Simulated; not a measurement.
Worked example: zone-centre phonon calculation of YMg₆Ga (Amm2, 8 atoms in the cell).

Level of theory: LDA (PW92), PAW files made with PBE (plane waves).

```xyz
8
Lattice="5.0519 0.0000 0.0000 0.0000 3.3394 5.7564 0.0000 -3.3394 5.7564" Properties=species:S:1:pos:R:3 pbc="T T T"
Y      2.5260     0.0000     3.7411
Mg     2.5260     1.7130     6.6941
Mg     2.5260    -1.7130     6.6941
Mg     2.5260     0.0000     9.6223
Mg     0.0000     1.7212     4.8288
Mg     0.0000    -1.7212     4.8288
Mg     0.0000     0.0000     7.6843
Ga     0.0000     0.0000     1.9578
```

Reference input (self-consistent single point, DFT, LDA (PW92), plane waves, PAW files made with PBE): kpoints.mp_grid.grid = 4 3 3; hamiltonian.xc = lda; hamiltonian.pseudopotentials = {kind: paw} (the program's default PAW files); scf.occupations.method = fermi_dirac; scf.occupations.width = 0.1 eV. This run's input differs from it in these lines:

```diff
@@ -26,6 +26,4 @@
     width: 0.1 eV
-output:
-  forces: true
-  eigenvalues: true
-  stress: true
+phonons:
+  method: dfpt
```

Output (repeated stretches shortened):

```
SCF iter   1: F=—  HF=-18863.679394 eV  |F-HF|=—  |Δ(HF+E_count)|=         —  Δρ=3.02e-2  dr2=6.24e0  ethr=3.10e-3  ⟨swp⟩=7.1  Hψ=2738  notcnv=0
all-band conjugate gradients solve this SCF's bands
preconditioner: auto → Kerker (q_TF=auto, 2.373 Å⁻¹)
SCF iter   2: F=—  HF=-18862.743870 eV  |F-HF|=—  |Δ(HF+E_count)|=   9.36e-1  Δρ=1.28e-2  dr2=1.00e0  ethr=3.10e-3  ⟨swp⟩=3.0  Hψ=1301  notcnv=0
   [... lines left out ...]
SCF iter  10: F=—  HF=-18862.502100 eV  |F-HF|=—  |Δ(HF+E_count)|=   5.39e-8  Δρ=1.17e-6  dr2=5.22e-9  ethr=1.47e-10  ⟨swp⟩=2.0  Hψ=1357  notcnv=0
SCF iter  11: F=—  HF=-18862.502100 eV  |F-HF|=—  |Δ(HF+E_count)|=  9.57e-10  Δρ=3.49e-7  dr2=4.13e-10  ethr=6.22e-12  ⟨swp⟩=2.0  Hψ=1003  notcnv=0
SCF iter  12: F=—  HF=-18862.502100 eV  |F-HF|=—  |Δ(HF+E_count)|=  2.18e-11  Δρ=1.53e-7  dr2=5.31e-11  ethr=1.00e-12  ⟨swp⟩=2.0  Hψ=881  notcnv=0
SCF iter  13: F=-18862.502100 eV  HF=-18862.502100 eV  |F-HF|=1.46e-11  |Δ(HF+E_count)|=  5.46e-11  Δρ=5.42e-8  dr2=5.90e-12  ethr=1.00e-12  ⟨swp⟩=6.5  Hψ=3234  notcnv=0
SCF 1 converged in 13 iterations: F = -18862.502100 eV  dr2 = 5.90e-12
DFPT response loops at q = (0, 0, 0) (fractional): preconditioner auto → Kerker (q_TF=auto, 2.373 Å⁻¹) (partly filled bands, converged f_vac=0.000) …
phonon interpolation: 4 periodic images of 2 blocks of the force constants (a block to an ordered pair of atoms and a translation) lie up to 1.85e-3 Å farther …
Free energy (F): -18862.502100 eV
Internal energy: -18862.354439 eV  (E = F + TS)
E sigma→0 (E₀):  -18862.428270 eV
Entropy (-TS):   -0.147661 eV (-18.458 meV/atom)
Fermi energy:    6.121227 eV
   [... lines left out ...]
  ASR residual per site (eV/Å²): 4.67e-4 7.96e-6 7.96e-6 1.39e-5 2.71e-5 2.71e-5 1.15e-5 1.18e-4
  Γ frequencies (cm⁻¹): -13.41 0.00 0.00 0.00 48.31 60.78 89.08 93.04 108.84 114.43 129.96 135.11 138.87 153.83 160.80 167.00 172.97 183.14 184.73 189.49 200.99 201.28 206.73 230.71
  non-analytic LO–TO correction: not included (Born effective charges unavailable; polar crystals: no LO–TO splitting at Γ)
```

The run converged in 13 iterations. 

Summary of the result:
* **Free energy E − TS (on the zero of these files)**: -18862.5021 eV
* **Fermi level (on the code's own zero)**: 6.12 eV
* **Zone-centre frequencies (cm⁻¹; negative means imaginary)**: -13, 0, 0, 0, 48, 61, 89, 93, 109, 114, 130, 135, 139, 154, 161, 167, 173, 183, 185, 189, 201, 201, 207, 231

The starting cell comes from a database of computed structures (which also holds hypothetical and non-ambient phases and stackings), without a prior relaxation at this level. Its lattice was rescaled by a random factor within 2.5 % of one.

Cost on one core of a shared machine: roughly 4 min.

Keys are those of the program.
